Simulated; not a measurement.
# Nb, response to strain

Start from Nb in the bcc (W type) structure (space group Im-3m, No. 229; a = 3.304 Å; relaxed with 0.1 eV smearing). Axes: x, y, z lie along the cube axes.

Strains are applied to the cell and any free atomic positions relax; under biaxial strain the out-of-plane vector relaxes too.

Method: r2SCAN (PAW, scalar-relativistic without spin-orbit coupling).

Candidates:
(a) biaxial strain −2.08 %, plane normal [111], relaxed out of plane
(b) biaxial strain −0.83 %, plane normal [111], relaxed out of plane
(c) biaxial strain −2.50 %, plane normal [111], relaxed out of plane
(d) biaxial strain −1.25 %, plane normal [111], relaxed out of plane
(e) biaxial strain −1.67 %, plane normal [111], relaxed out of plane

Q: Order them by out-of-plane strain, lowest first.

A: (b) biaxial strain −0.83 %, plane normal [111], relaxed out of plane (+1.43 %), (d) biaxial strain −1.25 %, plane normal [111], relaxed out of plane (+2.15 %), (e) biaxial strain −1.67 %, plane normal [111], relaxed out of plane (+2.88 %), (a) biaxial strain −2.08 %, plane normal [111], relaxed out of plane (+3.61 %), (c) biaxial strain −2.50 %, plane normal [111], relaxed out of plane (+4.36 %)

No phonon test of stability was made. All final runs are without spin polarisation.
